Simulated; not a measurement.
The reference is CsPbCl3 in the cubic perovskite structure (space group Pm-3m, No. 221; a = 5.619 Å). Axes: x, y, z lie along the cube axes.

All numbers come from PBEsol, scalar-relativistic without spin-orbit coupling, earlier PAW set.

Before the change:

The band gap comes out as 1.84 eV.

It is then changed as follows: the symmetric strain tensor [0.0048 0.0021 0.0024; 0.0021 -0.0059 -0.0086; 0.0024 -0.0086 0.0007], atoms relaxed at fixed cell.

### Question
How does this affect the stress, energy relative to the base and band gap?

### Answer
The stress (xx, yy, zz, yz, xz, xy; compression positive) amounts to (-0.23, 0.31, -0.03, 0.08, -0.02, -0.02) GPa; the energy goes up by 0.5 meV/atom; the band gap decreases by 0.047 eV to 1.80 eV.

With Pb present, leaving out spin-orbit coupling can change the band edges. No phonon test of stability was made. Many cubic perovskites are stable only at high temperature; tilts and polar distortions were not tested. This is not the structure that CsPbCl3 has at room temperature and ambient pressure.
